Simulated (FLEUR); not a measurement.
**Converging the basis cutoff: Pb (Fm-3m, 1 atom in the cell)**

```yaml
crystal:
  lattice:
    - [0.00000, 2.46758, 2.46758]
    - [2.46758, 0.00000, 2.46758]
    - [2.46758, 2.46758, 0.00000]
  atoms:
    - { symbol: Pb, position: [0.00000, 0.00000, 0.00000] }
```

Level of theory: FLEUR with PBE, all-electron FLAPW (FLEUR), scalar-relativistic valence.

Base settings: Kmax = 3.8 1/bohr; GmaxXC = 13.3 1/bohr; xcFunctional = pbe; jspins = 1; l_soc = F; mode = hist; fermiSmearingEnergy = 0.00367493 Htr; mesh (inpgen div1-3) = 4 4 4; inpgen gamma flag = true; Gmax = 13.3 1/bohr.

Moved along: Gmax, GmaxXC.

The second cell is the first with its lattice scaled by 0.98.

The mesh stays at the base's, so the ladder's end is converged at best in this setting alone.

Only quantities that move along the ladder and can be compared are tabulated.

The starting cell has typed, rounded lattice constants, without a prior relaxation at this level. Its lattice was rescaled by up to half a per cent. Values depend on the basis (sphere radii, cutoffs, local orbitals), which need not be converged.

| Kmax | free energy less the last step's (meV/atom) | energy of the compressed cell less the first (meV/atom) |
|---|---|---|
| 2.25 1/bohr | 3799.57 | -316.98 |
| 2.4 1/bohr | 2151.42 | 345.48 |
| 2.55 1/bohr | 1285.81 | 35.76 |
| 2.69 1/bohr | 825.25 | 29.81 |
| 2.82 1/bohr | 493.66 | 53.45 |
| 2.94 1/bohr | 323.17 | 50.46 |
| 3.18 1/bohr | 124.15 | 50.16 |
| 3.4 1/bohr | 53.84 | 48.41 |
| 3.6 1/bohr | 23.45 | 47.21 |
| 3.8 1/bohr | 9.78 | 47.58 |
| 3.99 1/bohr | 4.56 | 47.34 |
| 4.16 1/bohr | 2.20 | 47.34 |
| 4.42 1/bohr | 0.66 | 47.46 |
| 4.65 1/bohr | 0.22 | 47.49 |
| 5.03 1/bohr | 0.00 | 47.49 |

Coarsest Kmax that holds the free energy within 5 meV/atom of the last step, with all finer ones: 3.99 1/bohr; the step before is off by 9.8 meV/atom.

Coarsest Kmax that holds the energy of the compressed cell less the first within 1 meV/atom of the last step, with all finer ones: 3.4 1/bohr; the step before is off by 2.7 meV/atom.

The energy difference between the two cells stays within 1 meV/atom of the last step's from 3.4 1/bohr on, the total only from 4.42 1/bohr on: much of the error is common to both cells and cancels.

Two neighbours can agree and both be off: 2.94 1/bohr and 3.18 1/bohr differ by 0.30 meV/atom in the energy of the compressed cell less the first, yet both lie well over 2 meV/atom from the last step.
